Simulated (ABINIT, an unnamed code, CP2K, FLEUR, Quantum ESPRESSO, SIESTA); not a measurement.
**Code comparison for MoS₂ (P6_3/mmc, 6 atoms in the cell)**

Self-consistent single point.

```
CELL_PARAMETERS angstrom
      3.15039     0.00000     0.00000
     -1.57519     2.72832     0.00000
      0.00000     0.00000    13.03343
ATOMIC_POSITIONS crystal
  Mo 0.00000 0.00000 0.25000
  Mo 0.00000 0.00000 0.75000
  S  0.33333 0.66667 0.36774
  S  0.66667 0.33333 0.63226
  S  0.66667 0.33333 0.86774
  S  0.33333 0.66667 0.13226
```

All programs got the same cell, k-point mesh and kind of occupations (some realise fixed ones as a very narrow smearing) (in the unnamed code's words: kpoints.mp_grid.grid = 8 8 2; scf.occupations.method = fixed); potentials, basis and cutoffs are each program's usual ones.

| code | model | pressure (GPa) | largest force (eV/Å) | k-points | cutoff |
|---|---|---|---|---|---|
| FLEUR | PBE, all-electron FLAPW (FLEUR), scalar-relativistic valence | – | 0.742 | 20 | Kmax 4 1/bohr |
| ABINIT | PBE, norm-conserving pseudopotentials (PseudoDojo nc-sr-05 PBE standard) | 6.29 | 0.740 | 20 | 80 Ry |
| unnamed code | PBE, PAW files | 6.20 | 0.731 | 20 | default |
| SIESTA | GGA PBE, numerical atomic orbitals TZP, PseudoDojo PBE standard norm-conserving potentials (rewritten from UPF to PSML) | 7.79 | 1.020 | 77 | grid 400 Ry |
| CP2K | PBE, GPW, DZVP-MOLOPT-SR-GTH basis, GTH-PBE potentials (GTH_POTENTIALS) | 6.29 | 0.828 | 68 | grid 500 Ry |
| Quantum ESPRESSO | PBE, PseudoDojo standard norm-conserving (PBE) pseudopotentials | 6.29 | 0.740 | 20 | 80 Ry |

A dash marks a value that a program does not give, or that is left out as unsure.

The spread over the programs that give each value: pressure within 1.59 GPa; largest force within 0.289 eV/Å.

The starting cell comes from a database of computed structures (which also holds hypothetical and non-ambient phases and stackings), without a prior relaxation at this level. Its Mo atoms lie directly above one another in neighbouring layers (the 2Ha stacking, as in NbS₂), unlike in molybdenite, the common 2H form with the same space group, where Mo lies above S. Its lattice was rescaled by a random factor within 2.5 % of one. On the unnamed code's run: Spin polarisation is off. In the base run, with a pressure of about 6 GPa the cell is away from its equilibrium volume at this level.

Q: Why do the programs differ, and what cannot be compared?

A: Differences of this kind can come from the potentials, where these differ, and from what each basis and cutoff leave unconverged. The zero of total energies and Fermi levels follows the potentials and each program's conventions, so they are not compared here. SIESTA and CP2K use small atom-centred bases, whose incompleteness enters pressures, forces and empty levels differently from a plane-wave cutoff. FLEUR treats all electrons, but the usual bases taken here (sphere radii, linearisation, local orbitals, empty states) were not tested for convergence, so the values are no reference for the others. The unnamed code's pressure is given at a fixed set of plane waves, as the other plane-wave codes print theirs. The programs reduce the same mesh by symmetry to different extents, which changes the work and not the result. In the pressure, SIESTA (by 1.50) lies more than 1 GPa from the median of the plane-wave programs. In the force vectors, SIESTA (by 0.280) and CP2K (by 0.087) lie more than 0.08 eV/Å from the median of the plane-wave programs.

This mesh misses zone-boundary points where a band edge of such crystals can lie, so no gaps are given.

Left out of this page: GPAW (failed or unconverged).

The unnamed code is a program for electronic structure.

Keys are those of the unnamed code.
